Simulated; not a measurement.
The reference is HfO₂ (space group Pca2_1, No. 29; a = 5.247 Å, b = 5.031 Å, c = 5.060 Å). Axes: x, y, z lie along a, b, c of the conventional cell.

Level of theory: r2SCAN, without spin-orbit coupling, earlier PAW set.

Before the change:

The width of the top valence band is 0.83 eV, the band gap comes out as 4.97 eV and the gap character is indirect, Γ → k = (0.200, 0.400, 0.400) in the run's primitive reciprocal basis.

It is then changed as follows: uniaxial strain ε_zz = −5.99 %, all other strain components held at zero; the atoms relax in the strained cell.

**Question.** How does this affect the electron mass?

**Answer.** The electron mass comes out as 2.7 mₑ along x, 1.3 mₑ along y, 0.76 mₑ along z (at Y).

**Question.** How does this affect the stress?

**Answer.** The stress (xx, yy, zz, yz, xz, xy; compression positive) is (7.83, 7.95, 21.95, 0.00, 0.00, 0.00) GPa.

**Question.** Estimate the effect on the width of the top valence band.

**Answer.** The width of the top valence band goes up by 0.25 eV to 1.08 eV.

**Question.** Predict the new band gap.

**Answer.** The band gap shrinks by 0.15 eV (4.97 eV → 4.82 eV).

**Question.** What happens to the gap character?

**Answer.** The gap character becomes direct at Y (base: indirect, Γ → k = (0.200, 0.400, 0.400) in the run's primitive reciprocal basis).

Spin-orbit coupling, missing from the scalar runs, can matter with Hf. Masses are band curvatures over ±0.01 Å⁻¹ around the edge. Whether these cells are dynamically stable was not tested. This is not the structure that HfO2 has at room temperature and ambient pressure.
